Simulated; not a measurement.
**Input and output of a self-consistent single point for YAlCo₄ (P-6m2, 6 atoms in the cell) (unnamed code)**

Method: LDA (PW92), PAW files made with PBE (plane waves; the unnamed code).

The input file:

Unnamed-code input:
```yaml
# YAlCo4
crystal:
  lattice:
    - [5.045860, 0.000000, 0.000000]
    - [-2.522930, 4.369843, 0.000000]
    - [0.000000, 0.000000, 3.871330]
  atoms:
    - { symbol: Y, position_ang: [2.522933, 1.456613, 0.000000] }
    - { symbol: Al, position_ang: [0.000000, 0.000000, 0.000000] }
    - { symbol: Co, position_ang: [-0.000003, 2.913230, 0.000000], spin: 3.0 }
    - { symbol: Co, position_ang: [1.235734, 3.626677, 1.935665], spin: 3.0 }
    - { symbol: Co, position_ang: [0.000003, 1.486328, 1.935665], spin: 3.0 }
    - { symbol: Co, position_ang: [-1.235729, 3.626677, 1.935665], spin: 3.0 }
basis:
  ecutwfc: 420.0
kpoints:
  mp_grid: { grid: [5, 5, 6] }
hamiltonian:
  xc: lda
  pseudopotentials: { paw: { folder: ./paw }, kind: paw }
magnetization:
  spin_polarized: true
scf:
  occupations: { method: gaussian, width: 0.05 }
output:
  forces: true
  eigenvalues: true
  stress: true
```

The program printed (abridged):

```
WARN the atoms were moved onto the symmetric positions of the space group found under crystal.symmetry.tolerance 1.0e-5 (fractional …
WARN dft: RAYON_NUM_THREADS=1 ignored (pool sized by the plan → 1); use --threads N
Pseudopotentials: kind: paw
Pseudopotential: Y, paw, valence charge 11
Pseudopotential: Al, paw, valence charge 3
Pseudopotential: Co, paw, valence charge 17
Crystal: 6 atoms, lattice volume = 85.361 Å³
Basis set: ecut = 420 eV, 1711 PW (Γ)
Bands: 57, of which v1, the nominal top of the filled ones, is band 41 counted from 1 (40 counted from 0)
Symmetry: 12 space group operations
Space group: P-6m2 (ITA 187), of the structure as read, at distance tolerance 4.4e-5 Å
Magnetic group: BNS 187.209 (UNI 1439), of the structure as read, at distance tolerance 4.4e-5 Å
k-points: 20 of 150 (time reversal used)
PAW frozen core: Y, regenerated for the run's functional, and the local potential with it
PAW frozen core: Al, regenerated for the run's functional, and the local potential with it
PAW frozen core: Co, regenerated for the run's functional, and the local potential with it
Initial density: superposition of atomic densities (chi_scale 0.1, normalization cell, long waves kept (reshape's long-wave potential 0.00 eV rms))
Starting moments: Σ|m| = 12 μB on 4 of 6 sites
Initial wavefunctions: pseudopotential atomic-orbital guess
Eigensolver: davidson
Functional: x = slater, c = lda
SCF iter   1: F=—  HF=-24513.987552 eV  |F-HF|=—  |Δ(HF+E_count)|=         —  Δρ=2.02e-1 (↑2.02e-1 ↓7.00e-2)  dr2=1.31e1  dr2_m=1.37e1  M=5.479 μB ∫|m|=6.342 μB  β_m=0.30  ethr=3.10e-3  ⟨swp⟩=6.1  Hψ=8012  notcnv=0  defer=2
Mixer restart at iter 1: flushing history
all-band conjugate gradients solve this SCF's bands
preconditioner: auto → Kerker (q_TF=auto, 2.710 Å⁻¹)
spin=Collinear: Kerker preconditioning applied to the charge; magnetization (m = ρ↑ − ρ↓) channel mixes plain (no charge-response kernel on spin).
SCF iter   2: F=—  HF=-24507.905185 eV  |F-HF|=—  |Δ(HF+E_count)|=    6.08e0  Δρ=9.93e-2 (↑8.88e-2 ↓9.93e-2)  dr2=4.32e-1  dr2_m=6.81e0  M=5.289 μB ∫|m|=6.210 μB  β_m=0.44  ethr=3.10e-3  ⟨swp⟩=3.0  Hψ=4606  notcnv=0  defer=304
   [... lines left out ...]
SCF iter  12: F=—  HF=-24510.966615 eV  |F-HF|=—  |Δ(HF+E_count)|=   7.39e-7  Δρ=6.43e-5 (↑1.92e-5 ↓6.43e-5)  dr2=5.20e-6  dr2_m=4.07e-7  M=3.998 μB ∫|m|=5.021 μB  β_m=0.97  ethr=8.45e-9  ⟨swp⟩=1.0  Hψ=2280  notcnv=0  defer=305
SCF iter  13: F=—  HF=-24510.966615 eV  |F-HF|=—  |Δ(HF+E_count)|=   3.59e-7  Δρ=1.30e-5 (↑5.39e-6 ↓1.30e-5)  dr2=2.03e-7  dr2_m=1.44e-8  M=3.998 μB ∫|m|=5.021 μB  β_m=0.99  ethr=6.34e-9  ⟨swp⟩=2.0  Hψ=2815  notcnv=0  defer=305
SCF iter  14: F=—  HF=-24510.966615 eV  |F-HF|=—  |Δ(HF+E_count)|=   6.18e-9  Δρ=6.28e-6 (↑5.81e-6 ↓6.28e-6)  dr2=8.18e-8  dr2_m=1.51e-9  M=3.998 μB ∫|m|=5.021 μB  β_m=0.83  ethr=2.48e-10  ⟨swp⟩=2.0  Hψ=3069  notcnv=0  defer=305
SCF iter  15: F=-24510.966615 eV  HF=-24510.966615 eV  |F-HF|=7.17e-9  |Δ(HF+E_count)|=   7.41e-9  Δρ=3.18e-6 (↑6.09e-7 ↓3.18e-6)  dr2=9.00e-9  dr2_m=1.91e-9  M=3.998 μB ∫|m|=5.021 μB  ethr=9.97e-11  ⟨swp⟩=8.1  Hψ=9868  notcnv=0
SCF 1 converged in 15 iterations: F = -24510.966615 eV  dr2 = 9.00e-9
SCF converged after 15 iterations
Magnetization: 3.9976 μB (42.9988 up, 39.0012 down)
Absolute magnetization: 5.0232 μB (∫|ρ↑−ρ↓|, with the PAW one-centre terms)
Spin contamination: 0.1689 ħ² per cell (⟨S²⟩ above its minimum at these occupations)
Per-site moments (μB) at R_I (Å): [(-0.13309588229466535, 1.2017068172917154), (-0.03121192185710269, 1.0067005740361126), (1.3232037952477982, 0.9919609911650207), (1.0524580549977167, 0.9919609911650209), (1.0524580549977172, 0.9919609911650209), [...]
Free energy (F): -24510.966615 eV
Harris-Foulkes:  -24510.966615 eV  (|F-HF|=7.17e-9)
Internal energy: -24510.958596 eV  (E = F + TS)
E sigma→0 (E₀):  -24510.962605 eV
Entropy (-TS):   -0.008019 eV (-1.336 meV/atom)
Fermi energy:    14.105335 eV
--- Per-component energies (eV) ---
  E_band       = -1291.806825
  E_kinetic    = 1513.816449
  E_local      = -14821.924320  (includes V_loc(G=0)·N_el)
  E_nonlocal   = 1794.809858
  E_hartree    = 6599.555223
  E_xc         = -583.737927
  E_vxc        = -711.685626  (∫ρ·V_xc dr)
  E_paw        = -9192.703941  (= ΣΔE_a)
  E_vpaw       = -2265.937169  (= ΣTr[D̂ρ^β])
  E_aug_tail   = -0.000106  (compensation charges beyond the density's cutoff)
  E_ewald      = -9822.832140
  E_core_change = 2.058307  (= ΣΔE_core)
  E_smearing   = -0.008019  (= −TS)
  E_closure    = -0.000000  (closes the sum)
  Σ components = -24510.966615   (vs F -24510.966615, Δ=0.00e0)
--- Forces (eV/Å), atoms counted from 1 ---
  atom   1  Y     -0.00000000    -0.00000000     0.00000000
  atom   2  Al    -0.00000000    -0.00000000     0.00000000
  atom   3  Co     0.00000000    -0.00000000     0.00000000
  atom   4  Co    -0.16930402    -0.09774772     0.00000000
  atom   5  Co    -0.00000000     0.19549544     0.00000000
  atom   6  Co     0.16930402    -0.09774772     0.00000000
  max |Σ_I F_I| component: 4.16e-17 eV/Å
--- Stress (GPa, compression-positive) ---
      -11.257172       0.000000       0.000000
        0.000000     -11.257172       0.000000
        0.000000       0.000000     -11.606849
  P = ⅓ Tr σ = -11.3737 GPa (-113.737 kbar)
  The stress holds the Pulay correction. Without it, at fixed plane waves, as pw.x and ABINIT print it: P = -11.4316 GPa
--- Band table (eV; the first three rows and the last of 40) ---
  k-point 0 ↑: bands = ["-80.8202", "-80.4381", "-80.4151", "-80.4151", "-44.6458", "-44.4430", "-44.4430", "-44.3923", "-44.2173", "-44.2173", "-44.0295", "-44.0295", "-44.0249", "-44.0249", "-44.0238", "-43.9657", "-27.7212", "-7.8489", "-7.8489", [...]
  k-point 1 ↑: bands = ["-80.8197", "-80.4385", "-80.4151", "-80.4151", "-44.6507", "-44.4443", "-44.4443", "-44.3810", "-44.2199", "-44.2199", "-44.0306", "-44.0258", "-44.0258", "-44.0248", "-44.0248", "-43.9657", "-27.7190", "-7.8455", "-7.8455", [...]
  k-point 2 ↑: bands = ["-80.8189", "-80.4393", "-80.4151", "-80.4151", "-44.6596", "-44.4469", "-44.4469", "-44.3580", "-44.2246", "-44.2246", "-44.0454", "-44.0249", "-44.0249", "-44.0184", "-44.0184", "-43.9656", "-27.7147", "-7.8387", "-7.8387", [...]
  k-point 19 ↓: bands = ["-79.2793", "-79.2120", "-79.2037", "-79.1950", "-43.2057", "-43.0372", "-43.0355", "-43.0330", "-42.9671", "-42.9601", "-42.9514", "-42.8704", "-42.8651", "-42.8463", "-42.8171", "-42.7952", "-27.7946", "-7.9502", [...]
```

The run converged in 15 iterations.

The starting cell comes from a database of computed structures (which also holds hypothetical and non-ambient phases and stackings), without a prior relaxation at this level. The magnetic order is the one reached from the typed start; others were not searched systematically. With a pressure of about -11 GPa the cell is away from its equilibrium volume at this level. The unnamed code's pressure includes its estimate of the finite-basis (Pulay) stress.
